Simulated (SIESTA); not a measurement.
A short convergence ladder for Sn (Fd-3m, 2 atoms in the cell)

```xyz
2
Lattice="0.0000 3.2542 3.2542 3.2542 0.0000 3.2542 3.2542 3.2542 0.0000" Properties=species:S:1:pos:R:3 pbc="T T T"
Sn     0.0000     0.0000     0.0000
Sn     1.6271     1.6271     1.6271
```

Base method: SIESTA 5.4.2 with GGA PBE, numerical atomic orbitals DZP, PseudoDojo PBE standard norm-conserving potentials (rewritten from UPF to PSML).

Base settings: XC.functional = GGA; XC.authors = PBE; potentials = PseudoDojo PBE standard; PAO.BasisSize = DZP; PAO.EnergyShift = 0.005 Ry; MeshCutoff = 350 Ry; kgrid.MonkhorstPack = 7 7 7; OccupationFunction = FD; ElectronicTemperature = 232.09 K; MaxSCFIterations = 150.

Core times come from one kind of shared machine, to one figure; runs under 30 s give none.

**The force threshold of a relaxation**

On Sn (R-3m, 2 atoms in the cell): one atom moved by 0.15 angstrom.

In this ladder: MD.TypeOfRun = Broyden; MD.Steps = 40.

The mesh stays at the base's, so the ladder's end is converged at best in this setting alone.

Only quantities that move along the ladder and can be compared are tabulated. SIESTA tests each Cartesian component of the force against MD.MaxForceTol, while the largest force left is the length of the force vector, so it can lie above the threshold in a converged run.

```csv
MD.MaxForceTol,free energy less the last step's (meV/atom),largest force left (eV/Å),relaxation steps,core time / last (rough)
0.2 eV/Ang,0.20,0.0782,3,0.6
0.1 eV/Ang,0.20,0.0782,3,0.8
0.05 eV/Ang,0.20,0.0782,3,0.5
0.03 eV/Ang,0.01,0.0140,4,0.7
0.02 eV/Ang,0.01,0.0140,4,0.9
0.01 eV/Ang,0.01,0.0140,4,1
0.005 eV/Ang,0.00,0.0020,5,1
0.002 eV/Ang,0.00,0.0020,5,1
0.001 eV/Ang,0.00,0.0006,8,1
```

Coarsest MD.MaxForceTol that holds the largest force left within 0.02 eV/Å of the last step, with all finer ones: 0.03 eV/Ang; the step before is off by 0.078 eV/Å.

Coarsest MD.MaxForceTol that holds the free energy within 0.1 meV/atom of the last step, with all finer ones: 0.03 eV/Ang; the step before is off by 0.20 meV/atom.

Two neighbours can agree and both be off: 0.2 eV/Ang and 0.1 eV/Ang differ by 0.00 meV/atom in the free energy, yet lie about 0.20 meV/atom from the last step.

On the base run: the starting cell has typed, rounded lattice constants, without a prior relaxation at this level. Its lattice was rescaled by up to half a per cent. Values carry the incompleteness of an atom-centred basis. In the base run, with a pressure of about 3 GPa the cell is away from its equilibrium volume at this level.
